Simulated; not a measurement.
MgSe (Fm-3m): electron mass 0.294 mₑ, hole mass 0.952 mₑ, dielectric constants ε∞ = 5.76 and ε₀ = 17.1, effective LO phonon energy 39 meV (band masses from PBEsol with spin-orbit coupling, rigid bands run with cell and atoms relaxed with PBEsol; dielectric constants and zone-centre modes from r2SCAN on its own relaxed cell).

Estimate a shallow donor's binding energy, its radius and the Mott density in the hydrogenic model.

E_d = 13.606 eV × m/ε₀² = 13.7 meV and a = 0.0529 nm × ε₀/m = 3.08 nm; n^(1/3) a = 0.26 gives 6.0e17 cm⁻³. The orbit spans many cells, so the model is sensible.

Bracket the exciton binding energy.

The reduced mass is 0.225 mₑ, which gives 10.5 meV with ε₀ and 92.1 meV with ε∞. The phonon energy lies between the two, so neither limit holds, and the model's value lies between them.

Isotropic masses (harmonic means over directions) and a parabolic band; the masses carry the functional's gap error.
